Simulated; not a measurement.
SiO2: element substitutions

Take SiO2 in the CdI2 type structure (space group P-3m1, No. 164; a = 2.6701 Å, c = 4.5090 Å) as the base. This is a hypothetical polymorph with six-coordinate Si, not quartz.

Each row replaces one element on all its sites; cell and atoms are relaxed.

Method: PBEsol-D3(BJ) (plane waves to 420 eV, PAW, without spin-orbit coupling).

```
case        density    band gap  c/a ratio
-------  ----------  ----------  ---------
base     3.58 g/cm³     6.28 eV      1.689
Si → Pb  (withheld)     0.22 eV      1.283
Si → Mn  4.65 g/cm³     0.63 eV      1.576
O → Te   (withheld)  (withheld)      1.622
```

Some entries are withheld; estimate them.


- Si → Pb, density: 9.39 g/cm³
- O → Te, density: 6.45 g/cm³
- O → Te, band gap: zero

With Pb and Te present, leaving out spin-orbit coupling can shift gaps and masses markedly. Swap products start from the parent's structure and symmetry; they can be hypothetical, and stability was not tested. No Hubbard U is applied, and the spin state is the run's own (MnO2 ferromagnetic); correlation may make the real material an antiferromagnetic insulator. Where the two band edges lie in opposite spin channels, the gap is a spin-flip gap. Gaps this small are within the error of the level of theory; whether a gap is open can change with it.

The program is an electronic-structure code.
